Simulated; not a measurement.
## CdS, response to strain

The reference is CdS in the wurtzite structure (space group P6_3mc, No. 186; a = 4.1962 Å, c = 6.8295 Å).

Strains are applied to the cell and any free atomic positions relax.

Calculations: unnamed code, PBE, PAW, cutoff 420 eV, no SOC.

Candidates:
(a) isotropic strain +2.40 %
(b) isotropic strain +3.00 %
(c) isotropic strain +1.20 %
(d) isotropic strain +0.60 %
(e) isotropic strain +1.80 %

Notes on the quantities. energy relative to the base: free energy F.

Order them by energy relative to the base, highest first.

(b) isotropic strain +3.00 % (+32 meV/atom), (a) isotropic strain +2.40 % (+21 meV/atom), (e) isotropic strain +1.80 % (+12 meV/atom), (c) isotropic strain +1.20 % (+5.4 meV/atom), (d) isotropic strain +0.60 % (+1.4 meV/atom)

Stability against distortions was not tested.
